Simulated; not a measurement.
The parent structure is Al in the fcc (Cu type) structure (space group Fm-3m, No. 225; a = 4.015 Å; relaxed with 0.1 eV smearing). Axes: x, y, z lie along the cube axes.

Calculations: PBEsol (PAW, no spin-orbit coupling), earlier PAW set.

One thing is altered: tensile biaxial strain of 1.14 % in the plane normal to [110], as in epitaxy on a mismatched substrate; the out-of-plane cell vector and the atoms relax.

Problem. Estimate the effect on the in-plane stress and out-of-plane strain.

Solution. The mean in-plane stress (compression positive) amounts to -1.4 GPa; the out-of-plane strain comes out as -0.91 %.

The cell was relaxed as a doubled cell and then solved as the primitive one, where a tensile stress of about 0.27 GPa remains along the normal. The out-of-plane relaxation is thus incomplete, and a fully relaxed cell would contract somewhat more. Whether these cells are dynamically stable was not tested.
